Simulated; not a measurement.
**How the bulk modulus B0 of 1T (CdI2-type) PtTe₂ moves with the method**

No measured value is used here.

| level (code) | value (GPa) | cell (Å³/atom) |
|---|---|---|
| LDA | 66.3 | 23.76 |
| PBE | 33.0 | 25.97 |
| PBE-D4 | 67.5 | 24.17 |
| PBEsol-D3(BJ) | 83.3 | 23.01 |
| rVV10 | 46.8 | 26.57 |

Density-functional levels without +SOC have no spin–orbit coupling. LDA: LDA has no dispersion term either, though it tends to give short spacings of layers, chains or molecules. PBE: for a layered or molecular solid the relaxed cell lies over 5 % above the published volume, where the minimum can be shallow. PBE: the cell comes from a level without a dispersion term, which matters for the spacing of layers, chains or molecules. Each level is taken at its own relaxed cell. The program's density-functional and Hartree–Fock values are scalar-relativistic unless marked +SOC, with PAW data made under PBE.

The program is a code for electronic structure.
